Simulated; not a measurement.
Starting geometry of a relaxation of a model of amorphous germanium selenide (Ge₁₂Se₄₈), as a machine-learned potential (CHGNet) left it. It is a model cell: composition and starting density were chosen by hand, and all elements were melted together.

```
GeSe4
1.0
   11.81158     0.00000     0.00000
    0.00000    11.81158     0.00000
    0.00000     0.00000    11.81158
Ge Se
12 48
Direct
  0.19192   0.37210   0.70525
  0.44930   0.19445   0.59514
  0.46153   0.16341   0.20502
  0.29190   0.66316   0.67365
  0.69558   0.64914   0.28782
  0.97345   0.83932   0.56029
  0.96868   0.10857   0.67840
  0.10021   0.29828   0.16336
  0.33105   0.76169   0.17798
  0.65570   0.39517   0.72142
  0.73810   0.08632   0.15511
  0.67237   0.61254   0.87448
  0.94460   0.25847   0.39457
  0.47661   0.91596   0.74409
  0.46457   0.04036   0.03667
  0.18774   0.16522   0.02074
  0.37727   0.33990   0.13611
  0.76914   0.11241   0.76309
  0.94271   0.63327   0.33073
  0.95169   0.42243   0.10274
  0.38504   0.59318   0.84488
  0.11995   0.51363   0.03314
  0.77744   0.68559   0.09595
  0.24096   0.38926   0.27794
  0.67372   0.84323   0.35180
  0.30498   0.32901   0.53794
  0.10746   0.70339   0.11095
  0.64463   0.21857   0.27601
  0.62867   0.77545   0.99047
  0.33168   0.09032   0.34589
  0.26277   0.76922   0.37301
  0.85937   0.42424   0.77025
  0.35736   0.62591   0.48042
  0.29608   0.86938   0.66926
  0.05187   0.65522   0.49925
  0.04977   0.95356   0.40502
  0.79599   0.01410   0.53589
  0.03848   0.92382   0.73485
  0.11981   0.56860   0.73096
  0.83282   0.19205   0.00648
  0.80859   0.00342   0.93086
  0.34826   0.39457   0.84268
  0.77192   0.82690   0.60230
  0.82582   0.92453   0.24294
  0.59511   0.58761   0.68408
  0.22871   0.82642   0.01050
  0.08576   0.13722   0.48833
  0.65427   0.44996   0.00867
  0.52214   0.53714   0.29456
  0.07088   0.23545   0.80702
  0.07217   0.09283   0.16603
  0.48467   0.91069   0.18965
  0.79473   0.53735   0.42989
  0.47154   0.02683   0.47428
  0.62345   0.29374   0.55041
  0.87050   0.61849   0.82345
  0.41168   0.10599   0.77877
  0.98961   0.36494   0.55604
  0.58696   0.29986   0.89459
  0.43648   0.59519   0.12176
```

All values below come from PBE, scalar-relativistic without spin-orbit coupling, PAW (unnamed code default set, large-core Se) (plane waves to 420 eV). Sampling: one k-point at (1/4, 1/4, 1/4); Fermi-Dirac width 0.05 eV; no spin polarisation. The cell is held.

Cut-offs for bonds: Ge-Ge 2.85 Å, Ge-Se 2.92 Å, Se-Se 2.74 Å.

**Question.** What does the relaxation do?

**Answer.** The energy falls by 125 meV/atom in 58 steps, and the largest force component goes from 0.87 to 0.025 eV/Å. Self-consistency was reached. A later point on a denser mesh shows stress components of up to 2.7 GPa. Mean coordination at one set of cut-offs (metal atoms count anions alone where O, N, F or Cl are present): Ge 4.08 to 3.92, Se 2.02 to 2.10.

**Question.** Which 6 atoms move most, and how (Å, apart from the cell's own change and a common shift)?

**Answer.** 
```csv
atom,dx,dy,dz
Se60,-1.23,0.15,0.90
Se16,0.54,1.37,-0.33
Se33,0.72,0.75,0.95
Se40,0.25,-0.98,0.82
Se31,0.21,0.57,1.15
Se29,-0.23,0.42,-1.17
```
